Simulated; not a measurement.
Consider BeSe in the zinc blende structure (space group F-43m, No. 216; a = 5.1776 Å). Axes: x, y, z lie along the cube axes.

Computed with PBE, no spin-orbit coupling.

It is then changed as follows: tensile biaxial strain of 0.50 % in the plane normal to [001], as in epitaxy on a mismatched substrate; the out-of-plane cell vector and the atoms relax.

### Question
How does this affect the out-of-plane strain?

### Answer
The out-of-plane strain comes out as -0.38 %.

### Question
What happens to the in-plane stress?

### Answer
The mean in-plane stress (compression positive) amounts to -0.7 GPa.

Whether these cells are dynamically stable was not tested.
